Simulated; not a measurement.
```yaml
crystal:
  lattice:
    - [3.20932, 0.00000, 0.00000]
    - [-1.60466, 2.77936, 0.00000]
    - [0.00000, 0.00000, 13.18150]
  atoms:
    - { symbol: B, position: [0.00000, 0.00000, 0.00019] }
    - { symbol: P, position: [0.00000, 0.00000, 0.15098] }
    - { symbol: B, position: [0.66667, 0.33333, 0.20124] }
    - { symbol: P, position: [0.66667, 0.33333, 0.35044] }
    - { symbol: B, position: [0.33333, 0.66667, 0.40031] }
    - { symbol: P, position: [0.33333, 0.66667, 0.54969] }
    - { symbol: B, position: [0.00000, 0.00000, 0.59958] }
    - { symbol: P, position: [0.00000, 0.00000, 0.74885] }
    - { symbol: B, position: [0.66667, 0.33333, 0.79890] }
    - { symbol: P, position: [0.66667, 0.33333, 0.94981] }
```

Methods: PBE (plane waves to 420 eV, PAW); HSE06 (plane waves to 420 eV, PAW). Geometries and values that name no level are of the first. Spin–orbit coupling is left out; PBE gaps are too small against experiment. Its k-point mesh 9×9×2, Fermi–Dirac width 0.01 eV. HSE06 ran on meshes of its own (6×6×1); its edges and gaps are taken over the mesh and over extra points off it, mostly where PBE has its edges.

Q: Which polytype is this, and how does it compare with the cubic form?

A: BP 5H (hccch), stacking ACBAC, hexagonality 40 %, space group P3m1 (a stacking that need not occur in nature); +3.0 meV/atom against 3C, layer spacing over a = 0.8215 (ideal 0.8165), PBE gap 1.32 eV, HSE06 gap 2.06 eV.
